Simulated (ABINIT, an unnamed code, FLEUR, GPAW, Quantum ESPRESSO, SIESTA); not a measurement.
**Code comparison for MoS2 (P6_3/mmc, 6 atoms in the cell)**

Self-consistent single point. The layers are stacked with Mo directly above Mo (2Ha, as in NbS2), not with Mo above S as in natural 2H molybdenite, which has the same space group.

```yaml
crystal:
  lattice:
    - [3.19403, 0.00000, 0.00000]
    - [-1.59702, 2.76611, 0.00000]
    - [0.00000, 0.00000, 13.21397]
  atoms:
    - { symbol: Mo, position: [0.00000, 0.00000, 0.25000] }
    - { symbol: Mo, position: [0.00000, 0.00000, 0.75000] }
    - { symbol: S, position: [0.33333, 0.66667, 0.36774] }
    - { symbol: S, position: [0.66667, 0.33333, 0.63226] }
    - { symbol: S, position: [0.66667, 0.33333, 0.86774] }
    - { symbol: S, position: [0.33333, 0.66667, 0.13226] }
```

Shared settings, as the unnamed code writes them: kpoints.mp_grid.grid = 3 3 1; scf.occupations.method = fixed. Potentials and cutoffs stand in the table.

```tsv
code	model	pressure (GPa)	largest force (eV/Å)	gap on the mesh (eV)	cutoff
Quantum ESPRESSO	PBE, PseudoDojo standard norm-conserving (PBE) pseudopotentials	0.06	0.132	1.146	80 Ry
SIESTA	GGA PBE, numerical atomic orbitals TZP, PseudoDojo PBE standard norm-conserving potentials (rewritten from UPF to PSML)	-0.38	0.002	1.144	grid 400 Ry
FLEUR	PBE, all-electron FLAPW (FLEUR), scalar-relativistic valence	–	0.133	1.147	Kmax 3.9 1/bohr
unnamed code	PBE, PAW files	-0.02	0.142	1.144	default
GPAW	PBE, GPAW PAW datasets PBE (gpaw-data 1.0.1)	-0.05	0.133	1.131	550 eV
ABINIT	PBE, norm-conserving pseudopotentials (PseudoDojo nc-sr-05 PBE standard)	0.06	0.132	1.146	40 Ha
```

A dash marks a value that a program does not give, or that is left out as unsure.

Gaps are read on the mesh.

The spread over the programs that give each value: pressure within 0.44 GPa; largest force within 0.140 eV/Å; gap on the mesh within 0.016 eV.

SIESTA uses small atom-centred bases, whose incompleteness enters pressures, forces and empty levels differently from a plane-wave cutoff. FLEUR treats all electrons, but the usual bases taken here (sphere radii, linearisation, local orbitals, empty states) were not tested for convergence, so the values are no reference for the others. The unnamed code's pressure is given at a fixed set of plane waves, as the other plane-wave codes print theirs. In the force vectors, SIESTA (by 0.131) lies more than 0.08 eV/Å from the median of the plane-wave programs.

On the base mesh (10 10 2) the same programs gave: the unnamed code pressure 0.16 GPa; Quantum ESPRESSO pressure 0.24 GPa; ABINIT pressure 0.24 GPa; GPAW pressure 0.14 GPa; SIESTA pressure -0.09 GPa.

The starting cell comes from a database of computed structures (which also holds hypothetical and non-ambient phases and stackings), without a prior relaxation at this level. Its lattice was rescaled by a random factor within 2.5 % of one.

Left out of this page: CP2K (on another mesh); Elk (not drawn, or without a comparable value).

Keys are those of the unnamed code.
